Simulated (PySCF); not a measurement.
PySCF 2.14.0, B3LYP/def2-svp, df: In(Me)2(Vi) (C=[CH][In]([CH3])[CH3]), 14 atoms. The geometry is a generated start, not checked to be a minimum at this level.

```
Property                                             Value
-------------------------  -------------------------------
task                                                energy
method                                               b3lyp
basis                                             def2-svp
two-electron scheme                        density fitting
mol.max_memory                                     3000 MB
mf.max_cycle                                           100
mf.conv_tol                                1e-09 (default)
mf.grids.level                                 3 (default)
effective core potentials  those of the basis set, past Kr
basis functions                                        127
grid points                                         166624
```

```xyz
14

In    -0.0138    -0.0621     0.3824
C     -0.5093    -1.2910     2.1944
H     -0.6744    -2.3338     1.9254
H     -1.4165    -0.8994     2.6555
H      0.2969    -1.2355     2.9261
C      0.6180     2.0840     0.5782
H      1.4017     2.3404    -0.1331
H      0.9837     2.2591     1.5895
H     -0.2401     2.7324     0.4012
C     -0.1957    -1.0243    -1.6218
C      0.0146    -0.3619    -2.7478
H     -0.4872    -2.0720    -1.6734
H     -0.0894    -0.8163    -3.7292
H      0.3116     0.6805    -2.7474
```

With the defaults (mf.DIIS = CDIIS, mf.diis = true, mf.damp = 0, mf.diis_start_cycle = 1, mf.diis_space = 8, mf.level_shift = 0, mf.init_guess = minao, mf.diis_damp = 0) it converges in 14 Fock builds. One run each on 2 threads, 1 BLAS thread, with these changes:
- mf.init_guess = mod_huckel
- mf.diis_damp = 0.3
- mf.diis_space = 20
- mf.diis_space = 12
- mf.level_shift = 1 Hartree
- mf.damp = 0.3, mf.diis_start_cycle = 4
- mf.diis = false
- mf.DIIS = EDIIS
- mf.diis_space = 3

### Question
Name the settings that don't reach the solution of the defaults.

### Answer
No convergence: mf.DIIS = EDIIS; mf.diis = false (the run ends without SCF convergence in 100 cycles). The rest reach the solution of the defaults.

```
setting                                 Fock builds             end
--------------------------------------  -----------  --------------
mf.diis_damp = 0.3                               13   same solution
the defaults                                     14   same solution
mf.diis_space = 20                               14   same solution
mf.init_guess = mod_huckel                       14   same solution
mf.diis_space = 12                               14   same solution
mf.damp = 0.3, mf.diis_start_cycle = 4           16   same solution
mf.diis_space = 3                                19   same solution
mf.level_shift = 1 Hartree                       38   same solution
mf.DIIS = EDIIS                                 101  no convergence
mf.diis = false                                 101  no convergence
```
